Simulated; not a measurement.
Abridged output:

```
Pseudopotential: Hf, paw, valence charge 26
Pseudopotential: Zr, paw, valence charge 12
Pseudopotential: O, paw, valence charge 6
Crystal: 12 atoms, lattice volume = 133.548 Å³
Basis set: ecut = 420 eV, 2577 PW (Γ), exchange–correlation on 90×90×90 points (8 copies of the dense FFT grid, shifted against one another)
Bands: 67, of which v1, the nominal top of the filled ones, is band 55 counted from 1 (54 counted from 0)
Symmetry: 16 space group operations
k-points: 75 of 729
Functional: x = pbe(κ = 0.804, μ = 0.2195149727645171), c = pbe(β = 0.06672455060314922)
SCF iter   1: F=—  HF=-32835.604058 eV  |F-HF|=—  |Δ(HF+E_count)|=         —  Δρ=7.31e-2  dr2=7.98e0  ethr=3.10e-3  ⟨swp⟩=5.9  Hψ=16856  notcnv=0  defer=16
SCF iter   2: F=—  HF=-32834.080712 eV  |F-HF|=—  |Δ(HF+E_count)|=    1.52e0  Δρ=3.61e-2  dr2=1.60e0  ethr=3.10e-3  ⟨swp⟩=3.0  Hψ=10874  notcnv=0  defer=300
SCF 1 converged in 11 iterations: F = -32833.816324 eV  dr2 = 2.14e-10
SCF converged after 11 iterations
Free energy (F): -32833.816324 eV
Internal energy: -32833.816324 eV  (E = F + TS)
E sigma→0 (E₀):  -32833.816324 eV
Fermi energy:    14.229420 eV
--- Forces (eV/Å), atoms counted from 1 ---
  atom   1  Hf    -0.00000000     0.00000000     0.00000000
  atom   2  Zr     0.00000000     0.00000000    -0.00000000
  atom   3  Zr     0.00000000     0.00000000     0.00000000
  atom   4  Zr     0.00000000     0.00000000     0.00000000
  atom   5  O      0.00004457     0.00004457    -0.00059824
  atom   6  O     -0.00004457    -0.00004457    -0.00059824
  atom   7  O      0.00004457    -0.00004457     0.00059824
  atom   8  O     -0.00004457     0.00004457     0.00059824
  atom   9  O      0.00004457     0.00004457     0.00059824
  atom  10  O     -0.00004457    -0.00004457     0.00059824
  atom  11  O     -0.00004457     0.00004457    -0.00059824
  atom  12  O      0.00004457    -0.00004457    -0.00059824
--- Stress (GPa, compression-positive) ---
       -0.002723       0.000000      -0.000000
        0.000000      -0.002723      -0.000000
        0.000000      -0.000000       0.004404
  P = ⅓ Tr σ = -0.0003 GPa (-0.003 kbar)
```

Problem. What was computed, and what are the main results?

Solution. HfZr3O8, 12 atoms in the cell, with PBE, no spin-orbit coupling, earlier PAW set. The last SCF converged to F = -32833.816324 eV, or -2736.1514 eV per atom, at a pressure of 0.00 GPa. The total energy compares only with runs of the same code, potentials and settings.

These are small ordered cells, not random alloys; other orderings at the same x differ. With Hf present, leaving out spin-orbit coupling can change the band edges. Stability against distortions was not tested. The cell was made from HfO2 by this change: x(Zr) = 0.75, 12 atoms, I4/mmm.
